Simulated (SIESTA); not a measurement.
SIESTA run on Te2MoW2Se4 (P3m1, 9 atoms in the cell; a stack of three layers, WSe2, MoSe2 and WTe2, with vacuum along c): self-consistent single point.

Method: SIESTA 5.4.2 with GGA BLYP, numerical atomic orbitals TZP, PseudoDojo PBE standard norm-conserving potentials (rewritten from UPF to PSML).

```yaml
crystal:
  lattice:
    - [3.40231, 0.00000, 0.00000]
    - [-1.70115, 2.94649, 0.00000]
    - [0.00000, 0.00000, 31.43433]
  atoms:
    - { symbol: Te, position: [0.00000, 0.00000, 0.51846] }
    - { symbol: Te, position: [0.00000, 0.00000, 0.63818] }
    - { symbol: Mo, position: [0.00000, 0.00000, 0.34699] }
    - { symbol: W, position: [0.66667, 0.33333, 0.11566] }
    - { symbol: W, position: [0.66667, 0.33333, 0.57833] }
    - { symbol: Se, position: [0.66667, 0.33333, 0.39941] }
    - { symbol: Se, position: [0.00000, 0.00000, 0.06303] }
    - { symbol: Se, position: [0.00000, 0.00000, 0.16825] }
    - { symbol: Se, position: [0.66667, 0.33333, 0.29452] }
```

Reference input (self-consistent single point, DFT, LDA PW92, numerical atomic orbitals TZP, PseudoDojo LDA standard norm-conserving potentials (rewritten from UPF to PSML)): XC.functional = LDA; XC.authors = PW92; potentials = PseudoDojo LDA standard; PAO.BasisSize = TZP; PAO.EnergyShift = 0.005 Ry; MeshCutoff = 400 Ry; kgrid.MonkhorstPack = 5 5 1; OccupationFunction = FD; ElectronicTemperature = 0.05 eV; MaxSCFIterations = 150; SCF.Mixer.Method = Pulay; SCF.Mixer.Weight = 0.1. This run's input differs from it in these lines:

```diff
@@ -1,2 +1,2 @@
-# files in the folder: Te.psml Mo.psml W.psml Se.psml (PseudoDojo LDA standard)
+# files in the folder: Te.psml Mo.psml W.psml Se.psml (PseudoDojo PBE standard)
 SystemName  Te2Mo(WSe2)2
@@ -31,4 +31,4 @@
 
-XC.functional                LDA
-XC.authors                   PW92
+XC.functional                GGA
+XC.authors                   BLYP
 PAO.BasisSize                TZP
```

Output, abridged:

```
        iscf     Eharris(eV)        E_KS(eV)     FreeEng(eV)     dDmax    Ef(eV) dHmax(eV)
   scf:    1   -24824.015149   -24877.722209   -24877.722227  1.723306 -2.575674 20.795553
   scf:    2   -24902.163635   -24892.619520   -24892.619532  0.127396 -3.232323  8.616238
   scf:    3   -24895.834877   -24895.721281   -24895.732715  0.078440 -3.668312  2.605747
   scf:    4   -24895.872971   -24895.832997   -24895.835498  0.026810 -3.614492  1.662309
   scf:    5   -24896.037512   -24895.943112   -24895.944706  0.035767 -3.580699  1.065740
   [... 7 lines left out ...]
   scf:   13   -24896.075174   -24896.075155   -24896.076137  0.001063 -3.605866  0.005126
   scf:   14   -24896.075161   -24896.075158   -24896.076141  0.000317 -3.604536  0.002171
   scf:   15   -24896.075162   -24896.075160   -24896.076141  0.000112 -3.604743  0.001489
   scf:   16   -24896.075163   -24896.075162   -24896.076142  0.000083 -3.604575  0.000866
SCF Convergence by DM+H criterion
max |DM_out - DM_in|         :     0.0000834663
max |H_out - H_in|      (eV) :     0.0008664727
SCF cycle converged after 16 iterations

Using DM_out to compute the final energy and forces

siesta: E_KS(eV) =           -24896.0752

siesta: E_KS - E_eggbox =    -24896.0752

siesta: Atomic forces (eV/Ang):
     1    0.000013   -0.000008   -0.730692
     2    0.000013   -0.000008    0.807997
     3   -0.000080    0.000046   -0.039703
     4    0.000002   -0.000001    0.005103
     5   -0.000023    0.000014   -0.034785
     6    0.000039   -0.000023    0.904636
     7    0.000000   -0.000001   -1.071359
     8    0.000002   -0.000002    1.162557
     9    0.000037   -0.000020   -1.000598
   Tot    0.000003   -0.000002    0.003156
   Max    1.162557
   Res    0.451684    sqrt( Sum f_i^2 / 3N )
   [... lines left out ...]
siesta: FreeEng =    -24896.076142
siesta: Cell volume =        315.124826 Ang**3
siesta:          53.21855788         37.39030538  kBar
   [... lines left out ...]
     2    -0.367148   16.367148  Te
     3    -0.193927   14.193927  Mo
     4     0.456498   13.543502  W
     5     0.728673   13.271327  W
     6     0.088195   15.911805  Se
     7    -0.225438   16.225438  Se
     8    -0.230074   16.230074  Se
     9     0.105460   15.894540  Se
 Total     0.000000

siesta: Electric dipole (a.u.)  =    0.000000    0.000000    0.033616
siesta: Electric dipole (Debye) =    0.000000    0.000000    0.085445
```

The run converged in 16 iterations. Against the reference run the pressure goes from -2.49 to 5.32 GPa, the largest force goes from 0.369 to 1.163 eV/Å and the gap on the mesh goes from 0.717 to 0.622 eV. The 5 × 5 × 1 mesh misses the K point, where such layers often have band edges, so the true gaps can be smaller. The full log also holds: “xc_check: WARNING: Pseudopotential generated with GGA PBE functional”.

The starting cell comes from a database of computed structures (which also holds hypothetical and non-ambient phases and stackings), without a prior relaxation at this level. Spin-orbit coupling is off. Values carry the incompleteness of an atom-centred basis. The cell holds vacuum, so the pressure of about 5 GPa depends on the vacuum's thickness and doesn't measure a distance from an equilibrium volume; it reflects strained, unrelaxed layers at this level. Forces in this geometry exceed 1 eV/Å.

Cost on one core of a shared machine: roughly 6 min.
